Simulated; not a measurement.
Starting geometry of a relaxation of a model of amorphous Sb₄₄Se₆₆, as a machine-learned potential (CHGNet) left it. It is a model cell: composition and starting density were chosen by hand, and all elements were melted together.

```xyz
110
Lattice="15.0585 0.0000 0.0000 0.0000 15.0585 0.0000 0.0000 0.0000 15.0585" Properties=species:S:1:pos:R:3 pbc="T T T"
Sb    10.8443     9.1385     4.3807
Sb    12.4184     5.2903     8.6280
Sb     8.8426     7.7633     8.6117
Sb     0.5900    11.6858    14.9875
Sb     7.0451     8.7312     2.6273
Sb     9.4813     0.9781     1.8422
Sb     1.8655     5.9176    11.0926
Sb     9.7675     0.2551     9.5399
Sb     9.7237     7.7716    12.8177
Sb     9.2570    11.1587    10.5934
Sb     5.6302    13.1903     2.7985
Sb    12.0687    10.1623     7.8725
Sb     5.1241     8.8166    10.4411
Sb     6.0156    13.7540    10.3417
Sb     4.6953     0.8800     0.1264
Sb     3.5560    14.3238     6.5153
Sb    13.3821     1.6022    11.3071
Sb    13.2952     6.1296     3.4708
Sb     3.4007     3.3111     7.8619
Sb    12.8300     5.5280    12.5648
Sb     8.0951     1.3024    12.6258
Sb     9.1437     5.4759     0.7248
Sb     2.4888    13.1991    11.8567
Sb     0.0216    14.4767     3.3739
Sb    11.6951    11.5072     1.7763
Sb     9.0463    12.2758     6.2950
Sb    12.9914    14.7825    14.8786
Sb     5.2912     6.9089     6.7188
Sb     2.0299     2.4029     3.5387
Sb     8.0866    11.7346    14.3183
Sb     9.8407     5.5992     5.7662
Sb    12.6213     1.2392     5.6916
Sb     8.9461     1.8983     5.9536
Sb    14.0651     9.0845    11.2190
Sb     0.5517     9.0661     2.8518
Sb     3.9708     6.4451     1.6576
Sb    14.0452     3.4910     0.5234
Sb     2.9126     2.2047    11.8679
Sb     4.1946    10.0144    14.1395
Sb     3.4426    10.4914     5.3466
Sb    13.7149    13.7553     8.8783
Sb     5.7601     4.6223    13.9198
Sb     5.7360     2.1934     3.9873
Sb     1.4391     6.0781     5.0977
Se    11.7278     7.3475     6.9465
Se     0.2903     5.4339     2.0053
Se     1.9800     9.2140     0.2523
Se     7.7157     9.2651    11.8770
Se     1.5186     3.2076     9.7170
Se    12.5225    14.0526     2.4624
Se     5.3667    12.3424     5.5197
Se    14.1492     4.9884     5.6946
Se     4.7489     7.9065     3.8376
Se     3.6114     4.4680     3.8625
Se     7.6787    14.0060     8.2733
Se     7.4714     1.8717     0.3887
Se    14.2810     7.5961    13.3451
Se    10.7262     6.3008    10.4276
Se     5.3556    10.4672     1.6349
Se     8.7498    13.4053    12.3488
Se     4.9650     7.4639    14.3285
Se    11.0703    12.6766     8.6676
Se     2.6059     8.4544    11.1663
Se     0.5263     8.5211     5.4600
Se    13.2519     1.3723     8.6012
Se    11.3977     1.8572     0.1144
Se    14.2577    14.1901     5.9542
Se     5.4116     0.6965    12.4208
Se    10.7790     2.0455    11.5656
Se     4.2001     4.8251    11.4108
Se     0.1509     0.7726     0.7139
Se     1.8660     1.8192     6.1443
Se    12.3503    11.0421     5.3623
Se     1.9943    12.2055     6.6924
Se     8.0125    10.2857     8.2539
Se     6.3150     5.2173     1.5188
Se    10.3463     6.4259     3.2675
Se     8.7423    10.7550     3.9475
Se     2.7186    13.2170    14.5189
Se     8.0710     7.6449     5.9917
Se    12.8465    14.0701    11.3714
Se     6.4959     6.5050     9.1425
Se    10.3631     3.3785     7.6292
Se     7.7697     1.9177    10.0507
Se     7.3686    15.0300     3.6988
Se    14.4328     6.6810     9.6600
Se     2.8645     5.9989     7.6090
Se    11.2789     9.8076    11.8515
Se    14.9413     3.9895    13.0999
Se     8.3111     5.0930    13.2485
Se     8.9023     8.1694     0.3898
Se    14.1620     2.0394     3.6582
Se     3.7025    14.4767     9.2920
Se    10.6044     2.5608     3.9624
Se     0.5900    11.3547    12.2708
Se     4.3558     9.3215     7.5942
Se    10.3521    14.3778     5.5474
Se     3.7524     0.1129     2.8038
Se     9.5309    13.0510     1.0696
Se     3.3762     3.0639    14.6777
Se     7.4487     4.0020     4.9980
Se    14.3561    10.8627     8.8637
Se    12.9231     8.8456     2.2967
Se     0.8309    11.6608     2.8813
Se     5.3857     1.5934     6.5242
Se    12.0085     5.3162     0.0548
Se    12.7424    11.8540    14.5088
Se     0.9770     0.3981    12.0614
Se     4.8778    11.3017    11.5228
Se     6.1468    13.3432    14.9873
```

The numbers are results of PBE, scalar-relativistic without spin-orbit coupling, PAW (unnamed code default set, large-core Se) (plane waves to 420 eV), not measurements. Sampling: the zone centre alone; Fermi-Dirac width 0.05 eV; no spin polarisation. The cell may change its shape at fixed volume.

Cut-offs for bonds: Sb-Sb 3.34 Å, Sb-Se 3.12 Å, Se-Se 2.76 Å.

Problem. What does the relaxation do?

Solution. The energy falls by 146 meV/atom in 67 steps, and the largest force component goes from 0.97 to 0.021 eV/Å. The run converged. Stress components of up to 1.0 GPa stay. Mean coordination at one set of cut-offs (metal atoms count anions alone where O, N, F or Cl are present): Sb 4.41 to 3.84, Se 2.94 to 2.53.

Problem. How do the atoms move (Å, apart from the cell's own change and a common shift)?

Solution. 
| atom | dx | dy | dz |
|---|---|---|---|
| Sb11 | -2.81 | -0.64 | -0.22 |
| Se99 | 0.27 | -1.58 | -2.32 |
| Se110 | 1.07 | 0.67 | 1.46 |
| Se98 | -1.88 | -0.12 | 0.40 |
| Sb30 | -0.39 | 1.57 | -0.85 |
| Sb29 | -1.61 | 0.56 | 0.49 |
| Se79 | 1.67 | 0.05 | -0.49 |
| Sb41 | 1.23 | -1.16 | -0.36 |
| Sb14 | 1.11 | 1.29 | -0.18 |
| Se109 | 1.62 | 0.52 | 0.00 |
| Se93 | 0.53 | 1.61 | 0.10 |
| Se70 | 1.01 | 1.26 | 0.29 |
| Se50 | -1.13 | -1.00 | -0.59 |
| Se74 | 0.53 | 0.19 | 1.49 |
| Sb4 | 0.17 | 1.00 | -1.21 |
| Sb8 | 1.14 | 1.09 | -0.13 |
| Se56 | 0.27 | 0.73 | 1.33 |
| Sb25 | -0.92 | -1.00 | -0.69 |
| Se108 | 1.34 | 0.43 | 0.56 |
| Se86 | 0.13 | -0.08 | 1.47 |
| Sb27 | -0.93 | -1.01 | -0.50 |
| Se68 | 1.18 | 0.45 | 0.69 |
| Sb37 | -0.97 | -1.03 | 0.23 |
| Se69 | 1.16 | 0.80 | -0.27 |
| Se95 | 1.05 | 0.56 | -0.77 |
| Sb21 | 1.16 | 0.79 | -0.12 |
| Se51 | -1.15 | -0.15 | -0.79 |
| Sb16 | -1.17 | 0.18 | -0.74 |
| Se60 | 0.74 | 0.93 | -0.69 |
| Se81 | 0.90 | 0.38 | 0.89 |
| Sb40 | -0.93 | 0.18 | 0.90 |
| Sb9 | 0.65 | -0.72 | -0.86 |
| Se92 | -1.14 | -0.59 | -0.12 |
| Sb32 | 0.72 | -0.31 | 1.00 |
| Se47 | -0.08 | 1.26 | -0.15 |
| Sb23 | 1.09 | 0.60 | -0.21 |
| Sb38 | 1.11 | 0.48 | -0.33 |
| Sb15 | 1.17 | 0.12 | 0.35 |
| Se53 | -1.15 | 0.40 | -0.07 |
| Sb24 | -1.04 | -0.30 | -0.52 |
| Se57 | -0.59 | 0.16 | 1.02 |
| Se65 | 0.31 | -0.97 | 0.58 |
| Sb17 | 1.13 | 0.20 | 0.21 |
| Se49 | 0.53 | 0.83 | 0.63 |
| Se71 | -0.78 | -0.83 | -0.28 |
| Se88 | 0.57 | -0.56 | -0.84 |
| Se59 | 0.71 | 0.46 | -0.78 |
| Se63 | -0.10 | -0.39 | -1.05 |
| Se107 | 0.81 | -0.56 | -0.54 |
| Se78 | 0.19 | -0.38 | -1.04 |
| Se48 | 0.45 | -0.82 | -0.61 |
| Se61 | -0.60 | 0.24 | 0.91 |
| Se58 | -0.68 | -0.72 | -0.50 |
| Se102 | 0.30 | -0.89 | -0.58 |
| Se105 | -0.55 | -0.66 | -0.67 |
| Sb36 | -0.66 | -0.37 | 0.74 |
| Sb5 | -0.26 | -0.22 | -1.00 |
| Sb42 | -0.18 | 0.95 | 0.41 |
| Se101 | -0.70 | -0.06 | 0.76 |
| Sb34 | 0.19 | 0.01 | 1.02 |
| Sb18 | -0.81 | -0.45 | -0.46 |
| Sb7 | 0.57 | 0.17 | 0.84 |
| Se100 | 0.15 | 0.83 | -0.59 |
| Sb26 | 0.68 | 0.21 | 0.68 |
| Sb6 | -0.28 | -0.42 | 0.83 |
| Se66 | -0.64 | -0.67 | -0.23 |
| Se83 | 0.94 | -0.18 | -0.10 |
| Se77 | -0.94 | -0.04 | -0.11 |
| Se76 | -0.52 | 0.02 | 0.78 |
| Se89 | -0.23 | -0.52 | 0.70 |
| Sb19 | 0.45 | -0.60 | -0.49 |
| Sb31 | -0.58 | -0.53 | -0.43 |
| Se85 | 0.15 | -0.09 | 0.83 |
| Se46 | -0.49 | -0.65 | 0.06 |
| Sb28 | -0.46 | 0.35 | -0.57 |
| Se72 | -0.53 | -0.09 | 0.60 |
| Se73 | -0.68 | -0.09 | 0.40 |
| Sb43 | -0.29 | 0.64 | -0.28 |
| Se84 | 0.47 | 0.58 | -0.06 |
| Se97 | 0.57 | 0.37 | 0.28 |
| Se106 | -0.42 | -0.27 | 0.53 |
| Se54 | -0.41 | -0.29 | 0.51 |
| Se64 | -0.70 | -0.05 | -0.15 |
| Se104 | -0.38 | -0.25 | 0.54 |
| Sb1 | -0.46 | -0.42 | 0.21 |
| Se67 | 0.15 | -0.62 | 0.16 |
| Se94 | -0.40 | 0.34 | 0.38 |
| Sb33 | -0.08 | -0.56 | 0.31 |
| Se82 | -0.27 | 0.09 | -0.58 |
| Se96 | 0.41 | 0.33 | -0.36 |
| Se62 | 0.41 | -0.35 | 0.27 |
| Se103 | -0.24 | -0.51 | 0.12 |
| Se91 | -0.26 | -0.14 | -0.48 |
| Sb39 | 0.06 | 0.53 | -0.10 |
| Se80 | -0.06 | 0.49 | -0.20 |
| Sb13 | -0.01 | -0.41 | -0.33 |
| Se52 | 0.10 | -0.50 | -0.09 |
| Se45 | 0.37 | -0.35 | -0.11 |
| Se90 | 0.33 | -0.28 | -0.27 |
| Sb20 | 0.28 | 0.01 | 0.42 |
| Se87 | -0.26 | 0.29 | -0.33 |
| Sb12 | -0.12 | -0.42 | 0.24 |
| Se75 | -0.20 | 0.35 | 0.24 |
| Sb3 | -0.22 | 0.32 | -0.27 |
| Se55 | 0.03 | 0.22 | -0.38 |
| Sb22 | -0.27 | -0.12 | -0.27 |
| Sb10 | -0.26 | -0.13 | 0.27 |
| Sb44 | -0.25 | 0.20 | 0.01 |
| Sb35 | -0.14 | -0.27 | 0.02 |
| Sb2 | -0.05 | 0.09 | 0.20 |
